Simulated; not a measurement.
Consider Mg2Si (space group Fm-3m, No. 225; a = 6.340 Å).

Calculations: r2SCAN/PAW, without spin-orbit coupling, earlier PAW set.

Base values:

```
Property                                            Value
-----------------------------  --------------------------
Width of the top valence band                     2.74 eV
Electron mass                  0.19, 0.19, 0.56 mₑ (at X)
Volume per atom                                  21.23 Å³
Smallest direct gap                               2.49 eV
Hole mass                      0.17, 0.34, 0.34 mₑ (at Γ)
```

It is then changed as follows: cell and atoms relaxed at a pressure of 9 GPa.

**Question.** Predict the new width of the top valence band, electron mass, volume per atom, smallest direct gap and hole mass.

**Answer.** The width of the top valence band grows by 0.29 eV to 3.03 eV; the electron mass (principal values) goes from 0.19, 0.19, 0.56 mₑ (at X) to 0.18, 0.18, 0.57 mₑ (at X); the volume per atom shrinks by 2.43 Å³ (21.23 Å³ → 18.80 Å³); the smallest direct gap goes up by 0.01 eV (2.49 eV → 2.50 eV); the hole mass (degenerate bands, along [100]) goes from 0.17, 0.34, 0.34 mₑ (at Γ) to 0.21, 0.34, 0.34 mₑ (at Γ).

Load acts through the strain it causes; cell and atoms are relaxed under it. Masses are band curvatures over ±0.01 Å⁻¹ around the edge. Stability against distortions was not tested. No other phases were tried under pressure. The fundamental gap of Mg2Si is indirect (Γ to X) and small, 0.30 eV at 9 GPa, and can change with the level of theory.
